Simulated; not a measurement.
**How well does each level of theory give the formation enthalpy of L1₂ (Cu3Au-type) Pd3Fe?**

Reference value: -0.166 ± 0.03 eV/atom (measured, 298 K, copied from a table, unchecked, no zero-point or thermal correction; as tabulated in Wang et al. (2021), doi:10.1038/s41598-021-94550-5).

```tsv
level (code)	value (eV/atom)
LDA	-0.049
PBE	-0.102
PBEsol	(withheld)
r²SCAN	-0.165
HSE06	-0.361
PBE0	(withheld)
```

**Question.** What belongs in the gaps?

**Answer.** 
- PBEsol, value (eV/atom): -0.086
- PBE0, value (eV/atom): -0.380

Differences against the reference: LDA +0.117 eV/atom, PBE +0.064 eV/atom, PBEsol +0.080 eV/atom, r²SCAN +0.001 eV/atom, HSE06 -0.195 eV/atom, PBE0 -0.214 eV/atom.

Of these levels r²SCAN (+0.001 eV/atom) comes nearest. PBE0 (-0.214 eV/atom) lies farthest from it.

The reference has no zero-point or thermal correction, while the calculations are for a static lattice, so the differences are not the levels' errors alone. Spin-polarised runs: LDA (parallel moments), PBE (parallel moments), PBEsol (parallel moments), r²SCAN (parallel moments), HSE06 (parallel moments), PBE0 (parallel moments). The elemental references are ferromagnetic bcc Fe and fcc Pd, the latter run without magnetic moments. Hybrids and r²SCAN tend to make Pd ferromagnetic, and a lower magnetic state of Pd would make their values less negative. Each level is taken at its own relaxed cell. Cutoffs and k meshes differ between the levels. The program's density-functional and Hartree–Fock values are scalar-relativistic unless marked +SOC, with PAW data made under PBE.

Differences are worked out from the printed values.
